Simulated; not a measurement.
# Na3Sb: response to strain

Start from Na₃Sb (space group P6_3/mmc, No. 194).

```xyz
8
Lattice="5.3122 0.0000 0.0000 -2.6561 4.6005 0.0000 0.0000 0.0000 9.4529" Properties=species:S:1:pos:R:3 pbc="T T T"
Sb     0.0000     3.0670     2.3632
Sb     2.6561     1.5335     7.0896
Na     0.0000     0.0000     2.3632
Na     0.0000     0.0000     7.0896
Na     0.0000     3.0670     5.5057
Na     2.6561     1.5335     0.7792
Na     0.0000     3.0670     8.6736
Na     2.6561     1.5335     3.9472
```

Strains are applied to the cell and any free atomic positions relax.

Level of theory: plane-wave PAW DFT at the PBEsol level (unnamed code 420 eV), spin-orbit coupling left out.

| change | band gap | volume per atom | electron mass |
|---|---|---|---|
| base | 0.43 eV | 28.88 Å³ | 0.076 mₑ along c, 0.061 mₑ across (at Γ) |
| isotropic strain +0.75 % | 0.38 eV | 29.53 Å³ | 0.072 mₑ along c, 0.055 mₑ across (at Γ) |
| isotropic strain +1.50 % | 0.32 eV | 30.20 Å³ | 0.069 mₑ along c, 0.049 mₑ across (at Γ) |
| isotropic strain +2.25 % | 0.28 eV | 30.87 Å³ | 0.065 mₑ along c, 0.043 mₑ across (at Γ) |
| isotropic strain +3.00 % | 0.23 eV | 31.56 Å³ | 0.061 mₑ along c, 0.038 mₑ across (at Γ) |

With Sb present, leaving out spin-orbit coupling can change the band edges. Masses are band curvatures over ±0.01 Å⁻¹ around the edge. Whether these cells are dynamically stable was not tested. The zero or small gap of Na3Sb under isotropic strain +2.25 % and Na3Sb under isotropic strain +3.00 % can change with the level of theory.
